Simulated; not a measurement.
**A computed series for CdGa2Se4: response to strain**

The parent structure is CdGa₂Se₄ (space group I-4, No. 82).

```xyz
7
Lattice="-2.9341 2.9341 5.4894 2.9341 -2.9341 5.4894 2.9341 2.9341 -5.4894" Properties=species:S:1:pos:R:3 pbc="T T T"
Se     1.5989     1.5355     1.5133
Se     1.5355     4.2692    -1.5133
Se     1.3351     1.3986     7.0027
Se     1.3986    -1.3351     3.9761
Ga     0.0000     2.9341     2.7447
Ga     0.0000     0.0000     5.4894
Cd     0.0000     0.0000     0.0000
```

Cartesian axes are those of the cell as printed.

Strains are applied to the cell and any free atomic positions relax.

Method: PBE (plane waves to 420 eV, PAW, no spin-orbit coupling).

Notes on the quantities. energy relative to the base: free energy F.

```json
[
 {"uniaxial strain ε_zz (%)": "0", "energy relative to the base (meV/atom)": "0.0"},
 {"uniaxial strain ε_zz (%)": "0.75", "energy relative to the base (meV/atom)": "0.2"},
 {"uniaxial strain ε_zz (%)": "1.5", "energy relative to the base (meV/atom)": "?"},
 {"uniaxial strain ε_zz (%)": "2.25", "energy relative to the base (meV/atom)": "2.0"},
 {"uniaxial strain ε_zz (%)": "3", "energy relative to the base (meV/atom)": "3.5"}
]
```

Task: Fit ΔE = Aε² + Bε³ (ε in %) to the rows shown and predict the withheld row.

Result: Least squares on the printed values gives A = 0.406 and B = -0.0055 meV/atom (largest residual 0.0 meV/atom); this predicts 0.9 meV/atom, and the run gives 0.9 meV/atom, in agreement.

Stability against distortions was not tested.

The program is a first-principles code.
